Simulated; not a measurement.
**tetragonal BaTiO3 (0 0 1) on cubic ScF3 (0 0 1) (film strained to the substrate, started from cuts of the bulks and a machine-learned relaxation; metallic at this level, with no gap by band count; slabs Sc3F10 and Ba3Ti3O9, which can lie off the formulas)**

A periodic stack without vacuum, tetragonal BaTiO3 (0 0 1) on cubic ScF3 (0 0 1) (film strained to the substrate, started from cuts of the bulks and a machine-learned relaxation; metallic at this level, with no gap by band count; slabs Sc3F10 and Ba3Ti3O9, which can lie off the formulas): substrate slab Sc3F10, film Ba3Ti3O9, surface cells [[0, 1], [-1, 0]] and [[0, 1], [-1, 0]], film strained by +1.9 and +1.9 %, outermost planes F/F and OTi/BaO as cut, which need not be the usual terminations and can put a slab off its formula.

The start was prepared with a machine-learned potential, and the result is one local minimum, with the in-plane cell held and forces under 0.04 eV/Å; the film can end far from its bulk form.

Level of theory: PBE (plane waves to 420 eV, PAW). Spin–orbit coupling is left out; the runs are not spin-polarised. The Sc3F10 slab holds one F more than ScF3 asks for, which leaves the cell with an odd number of electrons (223), so that without spin polarisation it has to come out metallic; this says nothing about the gaps of the two bulks. Its k-point mesh 6×6×1, Fermi–Dirac width 0.05 eV.

The interface area comes out as 16.5 Å² and the period is 26.30 Å. The heights between the nearest atoms of the two slabs at the two interfaces comes out as 1.96 and 1.86 Å and the Ba–Sc contacts across the interfaces within 1.22 times the sum of covalent radii is 2, mean 4.37 Å. The Ba–F contacts across the interfaces within 1.22 times the sum of covalent radii comes out as 2, mean 2.76 Å and the Sc–Ti contacts across the interfaces within 1.22 times the sum of covalent radii is 1, mean 3.99 Å. The F–Ti contacts across the interfaces within 1.22 times the sum of covalent radii comes out as 1, mean 1.99 Å and the two interfaces comes out as unlike, so that offsets are their mean.

```xyz
28
Lattice="4.0622 0.0002 -0.1103 0.0001 4.0624 0.0723 -1.4028 -0.1997 26.3455" Properties=species:S:1:pos:R:3 pbc="T T T"
Sc    -0.0906    -0.5283     2.9317
F     -0.0916     1.5060     2.8744
F      1.9412    -0.5274     2.8842
F     -0.1483    -0.4883     0.9209
Sc     0.0247    -0.5999     7.0030
F      0.0248     1.4314     7.0104
F      2.0553    -0.6011     6.9219
F     -0.0329    -0.5626     4.9546
Sc     0.1381    -0.6726    11.0643
F      0.1375     1.3594    11.0711
F      2.1676    -0.6735    10.9798
F      0.0795    -0.6345     9.0163
F      0.1828    -0.6959    13.0823
Ba     2.2165     1.4089    16.9958
Ti     0.0162     3.5607    15.1254
O      0.2045     3.3608    17.1122
O      0.1536     1.3068    15.1507
O      2.2664     3.4273    15.1276
Ba     2.3743     1.3328    21.1038
Ti     0.3411     3.4587    19.1613
O      0.2849     3.2998    21.0590
O      0.2276     1.2661    19.0765
O      2.2252     3.3426    19.0637
Ba     2.5022     1.3530    25.3298
Ti     0.4412     3.3855    23.2996
O      0.4120     3.2147    25.0827
O      0.3542     1.2155    23.1374
O      2.3591     3.2772    23.1026
```
